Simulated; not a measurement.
CdGaNO (model structure, started from the AlSiCN type, P3m1, No. 156, 4 atoms in the cell) was calculated with HSE06 (plane waves, PAW).

Numerical settings: plane-wave cutoff 460 eV, 9×9×6 k mesh (along the axes of the cell as run), Fermi–Dirac smearing 0.05 eV, scalar-relativistic PAW data made under PBE.

Cell (relaxed with PBEsol):

```cif
data_CdGaNO
_chemical_formula_sum 'Ga1 Cd1 O1 N1'
_space_group_name_H-M_alt 'P3m1'
_space_group_IT_number 156
_space_group_name_Hall 'P 3 -2"'
_cell_length_a 3.28114
_cell_length_b 3.28114
_cell_length_c 5.68347
_cell_angle_alpha 90.000
_cell_angle_beta 90.000
_cell_angle_gamma 120.000
loop_
_atom_site_label
_atom_site_type_symbol
_atom_site_symmetry_multiplicity
_atom_site_Wyckoff_symbol
_atom_site_fract_x
_atom_site_fract_y
_atom_site_fract_z
_atom_site_occupancy
Ga1 Ga 1 b 0.33333 0.66667 0.50212 1
Cd1 Cd 1 c 0.66667 0.33333 0.97976 1
O1 O 1 b 0.33333 0.66667 0.17085 1
N1 N 1 c 0.66667 0.33333 0.59726 1
```

Q: Estimate the band gap that the calculation returns.

A: 
- band gap: 1.72 eV (on the SCF k mesh)

Note: PBE has no gap here, and a hybrid on a coarse mesh can open a false one; the relaxation could raise the start's symmetry but not lower it, so the cell can be a saddle point; cell and atoms aren't relaxed at this level (largest force component 0.15 eV/Å, pressure 0.8 GPa).

Spin–orbit coupling is not included.

Computing time: around 5 core-minutes (rough).

A model structure was made by putting elements into a prototype or built by hand; it is no filed structure, need not be a known phase, and can be a saddle point held by its symmetry.
